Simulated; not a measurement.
V_O in beta Ga2O3: one set of geometries, relaxed with PBE, evaluated (PAW, plane waves to 420 eV, 500 eV under r2SCAN) with PBE, r2SCAN.

Set-up: 120-site cell; 2×2×2 shifted k-points; start: the O(1) site; charged states image-corrected; not converged in cell size; flagged in the runs: a host whose relaxation on this sampling wasn't shown to rest.

```tsv
quantity	PBE	r2SCAN
host gap (eV)	2.01	___
ε(+2/+1) above the VBM (eV), not thermodynamic with PBE	1.38	not settled
ε(+1/0) above the VBM (eV), not thermodynamic with PBE	0.90	___
largest moment on one atom at charge +1 (μB)	0.06	___
neutral formation energy against O2 molecule in a box (eV)	3.84	___
```

### Question
Given the lower rungs, what does r2SCAN give?

### Answer

- host gap (eV), r2SCAN: 2.65
- ε(+1/0) above the VBM (eV), not thermodynamic with PBE, r2SCAN: 1.33
- largest moment on one atom at charge +1 (μB), r2SCAN: 0.06
- neutral formation energy against O2 molecule in a box (eV), r2SCAN: 4.54

The program is a quantum-chemistry and plane-wave code.
